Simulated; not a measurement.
```xyz
10
Lattice="3.2539 0.0000 0.0000 -1.6269 2.8179 0.0000 0.0000 0.0000 37.6000" Properties=species:S:1:pos:R:3 pbc="T T T"
P      0.0000     1.8786    10.1078
P      1.6269     0.9393    11.3522
P      0.0000     1.8786    14.2758
P      1.6269     0.9393    15.5187
P      0.0000     1.8786    18.1788
P      1.6269     0.9393    19.4212
P      0.0000     1.8786    22.0813
P      1.6269     0.9393    23.3242
P      0.0000     1.8786    26.2479
P      1.6269     0.9393    27.4922
```

Level of theory: PBE+D3(BJ) (plane waves to 420 eV, PAW). Spin–orbit coupling is left out; PBE gaps are too small against experiment. Its k-point mesh 12×12×1, Fermi–Dirac width 0.01 eV. A dipole correction is on.

### Question
Name the layers and their stacking, and give its gap.

### Answer
5 layers of blue-P, started at parallel, no shift (facing atoms over hollows or bridges; blue-P a predicted or substrate-bound sheet, here free).
The step of the vacuum level across the stack (top less bottom) is 0.00 eV and the PBE gap over the mesh and listed points off it is closed.
